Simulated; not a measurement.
Data:

```
CELL_PARAMETERS angstrom
      4.16562     0.00000     0.00000
      2.08281     3.60753     0.00000
      0.00000     0.00000    17.92923
ATOMIC_POSITIONS crystal
  Te 0.00000 0.00000 0.00000
  Sb 0.66667 0.66667 0.11357
  Sb 0.33333 0.33333 0.88643
  Te 0.33333 0.33333 0.21206
  Te 0.66667 0.66667 0.78794
  Ge 0.00000 0.00000 0.33362
  Ge 0.00000 0.00000 0.66638
  Te 0.66667 0.66667 0.41280
  Te 0.33333 0.33333 0.58720
```

No spin polarisation.

All numbers come from DFT with r2SCAN+rVV10, PAW potentials and a 500 eV plane-wave cutoff, no spin-orbit coupling, earlier PAW set. k-mesh 13×13×3 (Γ-centred); smearing 0.05 eV (Fermi–Dirac).

Task: Predict the band gap and pressure.

Result: 
- Band gap = zero
- Pressure (mean of the normal stresses, compression positive) = 0.6 GPa

With Sb and Te present, leaving out spin-orbit coupling can change the band edges. The cells carry an imposed strain or load. Whether these cells are dynamically stable was not tested. All final runs are without spin polarisation. The cell was made from Ge2Sb2Te5 in the Petrov stacking (Ge layers next to the Te–Te van der Waals gap, Sb layers inside; space group P-3m1, No. 164), not the more stable Kooi–De Hosson stacking, which has Ge and Sb swapped and can have a different gap. The change: biaxial strain −1.15 %, plane normal [001], relaxed out of plane. A zero or small gap of Ge2Sb2Te5 can be the functional's error rather than a property of the material.
